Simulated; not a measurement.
**Worked sum: formation energy of BaSi2 (Pnma) from the elements**

This concerns the formation energy of BaSi2 (Pnma) from the elements. Reaction: 2 Si (diamond) + Ba (bcc) → BaSi2 (Pnma). The sign is products less reactants. The value is per atom of the solid.

BaSi2 (Pnma), 24 atoms in the cell. Conventional cell: a = 9.0014 Å, b = 6.7399 Å, c = 11.5629 Å, α = β = γ = 90.00°.

Method: PAW, neutral cells at 0 K with nuclei at rest, on structures from PBE. The program runs with its default PAW set. Other levels take these structures. The lattices are those relaxed with PBE, so at other levels the solids can be strained, which adds to the spread. Larger cells are relaxed from a start prepared with the learned potential CHGNet, on a coarser mesh till forces fall under 0.03 eV/Å, which some starts already meet. A dispersion term (D3(BJ), or D4 for r2SCAN) was computed beside these levels and is taken off wherever the name lacks it. Spin-orbit coupling is left out.

Total energies of the cells in eV, at zero smearing width. They compare only within one column; the weights balance every element.

```
cell          atoms  weight           PBE    PBE+D3(BJ)
------------  -----  ------  ------------  ------------
BaSi2 (Pnma)     24      +1  -57778.39638  -57785.09256
Si (diamond)      2      −8   -1271.61962   -1272.23499
Ba (bcc)          1      −8   -5949.53911   -5949.73738
```

PBE: (-57778.39638) − 8 × (-1271.61962) − 8 × (-5949.53911) = -9.127 eV; dividing by 24 atoms gives -0.38 eV/atom.

PBE+D3(BJ): (-57785.09256) − 8 × (-1272.23499) − 8 × (-5949.73738) = -9.314 eV; dividing by 24 atoms gives -0.39 eV/atom.

What follows from the PBE value: A formula unit of BaSi2 has 3 atoms, so it forms with -0.3803 × 3 = -1.141 eV, or -110.1 kJ/mol at 96.485 kJ/mol per eV.
